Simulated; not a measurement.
**LiH (model structure, from the wurtzite type, flattened to planar layers, P6₃/mmc within rounding): smallest direct gap on the k points sampled by level of theory**

No measured value is used here.

Problem. Put these levels in order of the smallest direct gap on the k points sampled that they give for LiH (model structure, from the wurtzite type, flattened to planar layers, P6₃/mmc within rounding), smallest first: PBE, PBEsol, r²SCAN.

Solution. PBEsol (2.81 eV), PBE (3.06 eV), r²SCAN (3.64 eV)

The cell started as wurtzite but is no longer that structure: Li and H lie in common planes, stacked as in hexagonal BN, and each atom has five near neighbours instead of four. Computed values are for a static lattice.  Values are at the PBEsol cell. Cutoffs differ between the levels. The program's density-functional and Hartree–Fock values are scalar-relativistic unless marked +SOC, with PAW data made under PBE.

A model structure was made by putting elements into a prototype or built by hand; it is no filed structure, need not be a known phase, and can be a saddle point held by its symmetry.
